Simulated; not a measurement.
HgSe under a change: uniaxial strain ε_yy = −0.71 %

The parent structure is HgSe in the zinc blende structure (space group F-43m, No. 216; a = 6.260 Å). Axes: x, y, z lie along the cube axes.

The change: the cell is compressed by 0.71 % along y with no lateral relaxation, atoms relaxed at fixed cell.

The values are results of PBE/PAW, spin-orbit coupling left out, not measurements. k-mesh 13×13×13 (Γ-centred); smearing 0.05 eV (Fermi–Dirac).

The volume per atom falls by 0.218 Å³ to 30.45 Å³ and the space group becomes I-4m2 (No. 119) (base: F-43m (No. 216)). The shortest interatomic distance decreases by 0.0064 Å to 2.704 Å and the energy stays essentially unchanged. The pressure (mean of the normal stresses, compression positive) goes from zero to 0.3 GPa and the band gap remains zero. The valley order (the lowest conduction-band minima on the path, energy above the VBM, named in the base's zone) comes out as Γ 0.02 eV; L along [1-11] 1.11 eV and the stress (xx, yy, zz, yz, xz, xy; compression positive) amounts to (0.3, 0.4, 0.3, 0.0, 0.0, 0.0) GPa (rough).

Final structure:

```
HgSe
1.0
    0.00000     3.10777     3.12999
    3.12999     0.00000     3.12999
    3.12999     3.10777     0.00000
Se Hg
1 1
Direct
  0.75000   0.75000   0.75000
  0.00000   0.00000   0.00000
```

Cost of the whole job for the changed cell (relaxation, final SCF and bands): roughly 25 core-seconds.

Without a gap, meshes like the base's 13×13×13 leave anisotropic stresses uncertain by several tenths of a GPa, and small strain energies with them. Spin-orbit coupling, missing from the scalar runs, can matter with Hg. Whether these cells are dynamically stable was not tested. The final runs are not spin-polarised. Gaps under 0.05 eV, about the width of the smearing, are given as zero. The zero or small gap of HgSe can change with the level of theory.
